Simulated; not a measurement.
**PbTiO3, pressure series**

Start from PbTiO3 in the cubic perovskite structure (space group Pm-3m, No. 221; a = 3.967 Å).

Cell and atoms are relaxed at each pressure.

Calculations: PBE (PAW; 420 eV plane waves; no spin-orbit coupling), earlier PAW set.

Computed cases, in order: pressure −2 GPa; pressure −1 GPa; 0 GPa (base); pressure 1.8 GPa; pressure 4.2 GPa; pressure 9 GPa; pressure 18 GPa; pressure 30 GPa; pressure 45 GPa; pressure 60 GPa.

Between which two neighbouring cases does the gap turn between direct and indirect?

Between pressure 1.8 GPa (1.65 eV, indirect, X → Γ) and pressure 4.2 GPa (1.64 eV, direct at X). The whole series: pressure −2 GPa: 1.67 eV, indirect, X → Γ; pressure −1 GPa: 1.67 eV, indirect, X → Γ; 0 GPa (base): 1.66 eV, indirect, X → Γ; pressure 1.8 GPa: 1.65 eV, indirect, X → Γ; pressure 4.2 GPa: 1.64 eV, direct at X; pressure 9 GPa: 1.60 eV, direct at X; pressure 18 GPa: 1.54 eV, direct at X; pressure 30 GPa: 1.45 eV, direct at X; pressure 45 GPa: 1.32 eV, direct at X; pressure 60 GPa: 1.20 eV, direct at X.

Spin-orbit coupling, missing from the scalar runs, can matter with Pb. Load acts through the strain it causes; cell and atoms are relaxed under it. No phonon test of stability was made. No other phases were tried under pressure. The final runs are not spin-polarised. Many cubic perovskites are stable only at high temperature; tilts and polar distortions were not tested. This is not the structure that PbTiO3 has at room temperature and ambient pressure.
